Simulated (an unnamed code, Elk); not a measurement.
An unnamed-code input for a self-consistent single point of CoIr (R-3m, 2 atoms in the cell) (DFT, LDA (PW92), plane waves, PAW files made with PBE):

Unnamed-code input:
```yaml
crystal:
  lattice:
    - [1.32421000, 0.76453300, 4.16477700]
    - [-1.32421000, 0.76453300, 4.16477700]
    - [0.00000000, -1.52906600, 4.16477700]
  atoms:
    - { symbol: Co, position_ang: [0.00000000, 0.00000000, 0.00000000], spin: 3.0 }
    - { symbol: Ir, position_ang: [0.00000000, 0.00000000, 6.24716550] }
kpoints:
  mp_grid: { grid: [12, 12, 12] }
hamiltonian:
  xc: lda
  pseudopotentials: { paw: { folder: ./paw }, kind: paw }
magnetization:
  spin_polarized: true
scf:
  occupations: { method: gaussian, width: 0.136 }
output:
  forces: true
  eigenvalues: true
  stress: true
```

Write the same calculation as an input for Elk.

One input that does it (others would too):

```
tasks
  0

spinpol
  .true.

reducebf
  0.7

rgkmax
  8.0

gmaxvr
  16.0

nxoapwlo
  1

rmtscf
  0.84

nempty
  12

stype
  0

swidth
  0.00499791

maxscl
  100

scale
  8.383956951

avec
    0.2984741270    0.1723241176    0.9387319074
   -0.2984741270    0.1723241176    0.9387319074
    0.0000000000   -0.3446482351    0.9387319074

sppath
  './'

atoms
  2
  'Co.in'
  1
  0.0000000000  0.0000000000  0.0000000000    0.0 0.0 -0.75
  'Ir.in'
  1
  0.5000000000  0.5000000000  0.5000000000    0.0 0.0 0.0

ngridk
  12 12 12
```

Basis, cutoffs, solver keys and any potentials are the target program's own. This input uses DFT, LDA (PW92), all-electron FP-LAPW, Elk's shipped species files, LAPW+lo basis. LDA parametrisations can differ slightly between programs. Both were run: size of the net moment 0.70 μB/atom in the unnamed code and 0.69 in Elk.

On Elk: the starting cell comes from a database of computed structures (which also holds hypothetical and non-ambient phases and stackings), without a prior relaxation at this level. With one magnetic atom in the cell only a parallel order is possible. Values depend on the basis (sphere radii, cutoffs, local orbitals), which need not be converged.

On the unnamed code: the starting cell comes from a database of computed structures (which also holds hypothetical and non-ambient phases and stackings), without a prior relaxation at this level. With one magnetic atom in the cell only a parallel order is possible. With a pressure of about -13 GPa the cell is away from its equilibrium volume at this level.
